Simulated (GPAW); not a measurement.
Several settings converged on Cr (P4/nmm, 2 atoms in the cell)

```yaml
crystal:
  lattice:
    - [2.87136, 0.00000, 0.00000]
    - [0.00000, 2.87136, 0.00000]
    - [0.00000, 0.00000, 2.87136]
  atoms:
    - { symbol: Cr, position: [0.00000, 0.00000, 0.01741], spin: 1.5 }
    - { symbol: Cr, position: [0.50000, 0.50000, 0.50000], spin: -1.5 }
```
(The spins are starting values, not results.)

Base method: PBE, GPAW PAW datasets PBE (gpaw-data 1.0.1) (plane waves; GPAW).

Base settings: spinpol = true; mode = pw; ecut = 800 eV; xc = PBE; kpts = 5 5 5; mesh shift (steps) = 0 0 0; occupations.name = fermi-dirac; occupations.width = 0.1 eV; nbands = -8; convergence.density = 1e-05 e/electron.

The count of work is k-points × plane waves × bands × iterations; it is no time. 

**The k-point mesh at a smearing width of 0.02 eV**

In this ladder: occupations.width = 0.02 eV.

Only quantities that move along the ladder and can be compared are tabulated.

The magnetic state is not the same in all runs (site moments differ, or a search went on to a lower state), so steps between rows are not convergence errors alone.

| kpts | free energy less the last step's (meV/atom) | pressure (GPa) | largest difference of a force vector from the last step's (eV/Å) | count of work / last |
|---|---|---|---|---|
| 4 4 4 | -24.86 | -8.01 | 0.140 | 0.064 |
| 6 6 6 | -1.22 | -0.64 | 0.036 | 0.16 |
| 9 9 9 | 1.94 | -0.39 | 0.006 | 0.17 |
| 12 12 12 | 0.01 | -0.02 | 0.004 | 0.45 |
| 15 15 15 | 0.00 | -0.05 | 0.000 | 1.0 |

Coarsest kpts that holds the pressure within 0.1 GPa of the last step, with all finer ones: 12 12 12; the step before is off by 0.34 GPa.

Coarsest kpts that holds the forces within 0.02 eV/Å of the last step, with all finer ones: 9 9 9, at 0.17 of the last step's count of work; the step before is off by 0.036 eV/Å.

Coarsest kpts that holds the free energy within 5 meV/atom of the last step, with all finer ones: 6 6 6, at 0.16 of the last step's count of work; the step before is off by 25 meV/atom.

**The mesh under tetrahedron occupations**

In this ladder: occupations.name = improved-tetrahedron-method; occupations.width = default.

Only quantities that move along the ladder and can be compared are tabulated.

```tsv
kpts	free energy less the last step's (meV/atom)	pressure (GPa)	largest difference of a force vector from the last step's (eV/Å)	count of work / last
5 5 5	6.70	1.39	0.021	0.055
7 7 7	8.48	1.29	0.015	0.094
11 11 11	0.14	0.28	0.005	0.30
14 14 14	0.00	0.20	0.000	1.0
```

Coarsest kpts that holds the pressure within 0.5 GPa of the last step, with all finer ones: 11 11 11, at 0.30 of the last step's count of work; the step before is off by 1.1 GPa.

Coarsest kpts that holds the forces within 0.01 eV/Å of the last step, with all finer ones: 11 11 11, at 0.30 of the last step's count of work; the step before is off by 0.015 eV/Å.

Coarsest kpts that holds the free energy within 1 meV/atom of the last step, with all finer ones: 11 11 11, at 0.30 of the last step's count of work; the step before is off by 8.5 meV/atom.

Two neighbours can agree and both be off: 5 5 5 and 7 7 7 differ by 0.09 GPa in the pressure, yet lie about 1.1 GPa from the last step.

On the base run: the starting cell has typed, rounded lattice constants, without a prior relaxation at this level. Its lattice was rescaled by up to half a per cent. One atom was moved a little off its site on purpose. The magnetic order is the one reached from the typed start; others were not searched systematically. Without a gap this mesh is coarse (it stands for a supercell whose shortest vector is 14 Å).
